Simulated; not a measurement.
Take Ir in the fcc (Cu type) structure (space group Fm-3m, No. 225; a = 3.872 Å; relaxed with 0.1 eV smearing) as the base. Axes: x, y, z lie along the cube axes.

Method: PBE, scalar-relativistic without spin-orbit coupling.

Before the change:

The pressure is 0.0 GPa.

Perturbation: compressive biaxial strain of 1.25 % in the plane normal to [111], as in epitaxy on a mismatched substrate; the out-of-plane cell vector and the atoms relax.

### Question
How does this affect the ratio −ε⊥/ε∥?

### Answer
The ratio −ε⊥/ε∥ amounts to 0.52.

### Question
What does the calculation give for the energy relative to the base after the change?

### Answer
The energy rises by 12 meV/atom.

### Question
Estimate the effect on the pressure.

### Answer
The pressure (mean of the normal stresses, compression positive) goes from zero to 7.0 GPa.

Whether these cells are dynamically stable was not tested. All final runs are without spin polarisation.
